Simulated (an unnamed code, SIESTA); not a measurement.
## Code comparison for Y2C (P1, 3 atoms in the cell)

Self-consistent single point.

```
Y2C
1.0
    1.81014     1.04508     6.11692
   -1.81014     1.04508     6.11692
    0.00000    -2.09016     6.11692
Y C
2 1
Direct
  0.77124   0.73850   0.71414
  0.27971   0.25504   0.24502
  0.94905   0.00647   0.04084
```

Shared settings, as the unnamed code writes them: kpoints.mp_grid.grid = 6 6 6; magnetization.spin_orbit = true; scf.occupations.method = gaussian; scf.occupations.width = 0.272 eV. Potentials and cutoffs stand in the table.

```tsv
code	model	pressure (GPa)	largest force (eV/Å)	cutoff
SIESTA	GGA PBEsol with spin-orbit coupling, numerical atomic orbitals TZP, PseudoDojo PBEsol fully relativistic norm-conserving potentials (rewritten from UPF to PSML)	–	1.202	grid 350 Ry
unnamed code	PBEsol with spin-orbit coupling, PAW files made with PBE	-2.22	1.097	420 eV
```

Size of the force on each atom (eV/Å): Sizes of forces hide their directions.

```json
[
 {"code": "SIESTA", "Y1": "0.594", "Y2": "0.728", "C3": "1.202"},
 {"code": "unnamed code", "Y1": "0.568", "Y2": "0.666", "C3": "1.097"}
]
```

A dash marks a value that a program does not give, or that is left out as unsure.

The spread over the programs that give each value: largest force within 0.105 eV/Å.

SIESTA uses small atom-centred bases, whose incompleteness enters pressures, forces and empty levels differently from a plane-wave cutoff.

The starting cell comes from a database of computed structures (which also holds hypothetical and non-ambient phases and stackings), without a prior relaxation at this level. Its atoms were displaced at random from the sites of space group no. 166.

Keys are those of the unnamed code.
